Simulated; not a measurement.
Al on the Mg site (Al_Mg) in rock-salt MgO (start: the Mg site; 64-site cell, 2×2×2 shifted sampling), O-rich (Δμ(Mg) = -5.37 eV, Δμ(Al) = -7.45 eV, bounded by corundum; only phases computed here count, gases as isolated molecules at 0 K). These are PBE, PAW (plane waves to 420 eV) values and carry that method's errors. In charge state +1 (not spin-polarised) the formation energy is -0.40 eV with the Fermi level at the valence-band maximum; take the Fermi level 1.80 eV above it, where this charge is the stable one. The crystal has 5.20 × 10^22 Mg sites per cm³.

### Question
Estimate the equilibrium concentration at 1300 K in the dilute limit, leaving out vibrational entropy and degeneracy.

### Answer
E_f = -0.40 + (+1)(1.8) = 1.40 eV; kT = 0.1120 eV; c = N exp(−E_f / kT) = 5.20 × 10^22 × exp(−12.5) ≈ 2 × 10^17 cm^-3. An error of 0.2 eV in E_f moves this by a factor of 6.
